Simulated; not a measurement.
The reference is a 16-atom supercell of TaAs (space group I4_1md, No. 109; a = 3.442 Å, c = 11.712 Å) at its relaxed geometry.

Level of theory: Kohn–Sham DFT with the r2SCAN functional, run with PAW and 500 eV plane waves, no spin-orbit coupling.

Base values:

| Property | Result |
|---|---|
| Mean distance from the defect site to its nearest host atoms | 2.62 Å |
| Pressure | 0.0 GPa |

Now apply this change: one Ta atom is replaced by Nb, atoms relaxed at fixed cell, starting from a slightly rattled geometry.

### Question
What does the calculation give for the mean distance from the defect site to its nearest host atoms, largest displacement of a host atom from its site in the perfect cell and pressure after the change?

### Answer
The mean distance from the defect site to its nearest host atoms remains 2.62 Å; the largest displacement of a host atom from its site in the perfect cell comes out as 0.01 Å; the pressure goes from zero to 0.4 GPa.

The cell is small, so the values are those of an ordered compound at a high defect concentration; dilute-limit values will differ. All final runs are without spin polarisation. The defect cell is not spin-polarised.
